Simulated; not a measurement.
Rock-salt TaC was calculated with r²SCAN (PAW).

Settings: plane-wave cutoff 500 eV, 10×14×1 k mesh (along the axes of the cell as run), Fermi–Dirac smearing 0.05 eV, scalar-relativistic PAW data made under PBE.

Give the computed surface energy of the (110) face and work function of the (110) face.


- surface energy of the (110) face = 3.47 J/m²
- work function of the (110) face = 4.02 eV

The slab of 16 atoms is relaxed and unreconstructed.

Spin–orbit coupling is not included.

Computed values are for the static lattice.

It cost about 30 core-minutes (a rough figure) of CPU time.

The program is a code for electronic structure.
